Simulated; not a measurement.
The reference is GaP in the zinc blende structure (space group F-43m, No. 216; a = 5.439 Å). Axes: x, y, z lie along the cube axes.

Calculations: PBEsol (PAW; 420 eV plane waves; scalar-relativistic without spin-orbit coupling).

Strains are applied to the cell and any free atomic positions relax; under biaxial strain the out-of-plane vector relaxes too.

One change was made to it. Results:

The energy rises by 1.7 meV/atom; the band gap drops by 0.156 eV to 1.30 eV.

**Question.** Which of these changes matches the shifts?
A. biaxial strain +1.50 %, plane normal [001], relaxed out of plane
B. biaxial strain +1.00 %, plane normal [001], relaxed out of plane
C. biaxial strain +2.50 %, plane normal [001], relaxed out of plane
D. biaxial strain −2.00 %, plane normal [001], relaxed out of plane
E. biaxial strain −0.50 %, plane normal [001], relaxed out of plane

**Answer.** B, biaxial strain +1.00 %, plane normal [001], relaxed out of plane. For comparison, the band gap in the other runs: biaxial strain −2.00 %, plane normal [001], relaxed out of plane gives 1.23 eV; biaxial strain −0.50 %, plane normal [001], relaxed out of plane gives 1.40 eV; biaxial strain +2.50 %, plane normal [001], relaxed out of plane gives 1.07 eV; biaxial strain +1.50 %, plane normal [001], relaxed out of plane gives 1.22 eV.

No phonon test of stability was made.
